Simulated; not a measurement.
Data:

```yaml
crystal:
  lattice:
    - [3.82686, 0.02564, 0.00000]
    - [0.02564, 3.82686, 0.00000]
    - [0.00000, 0.00000, 3.82686]
  atoms:
    - { symbol: Cu, position: [0.50000, 0.00000, 0.00000] }
    - { symbol: Cu, position: [0.00000, 0.50000, 0.00000] }
    - { symbol: Cu, position: [0.00000, 0.00000, 0.50000] }
    - { symbol: N, position: [0.00000, 0.00000, 0.00000] }
```

No spin polarisation.

Method: PBE/PAW, without spin-orbit coupling. Settings: 9×9×9 k-points, 0.05 eV Fermi–Dirac smearing.

### Question
Estimate the electron mass.

### Answer
2.4 mₑ along y, 0.15 mₑ across (at R of the sheared Cmmm cell, k = (½, 0, ½)).

### Question
Estimate the band gap.

### Answer
0.19 eV.

### Question
What pressure (mean of the normal stresses, compression positive) does the calculation give?

### Answer
0.0 kbar.

### Question
Estimate the gap character.

### Answer
Indirect, T → R (labels of the sheared Cmmm cell: T = (½, ½, ½), R = (½, 0, ½)).

The cells carry an imposed strain or load. Masses are band curvatures over ±0.01 Å⁻¹ around the edge. Whether these cells are dynamically stable was not tested. The final runs are not spin-polarised. The cell was made from Cu₃N (space group Pm-3m, No. 221) by this change: tensor shear ε_xy = +0.67 %. A zero or small gap of Cu3N can be the functional's error rather than a property of the material.
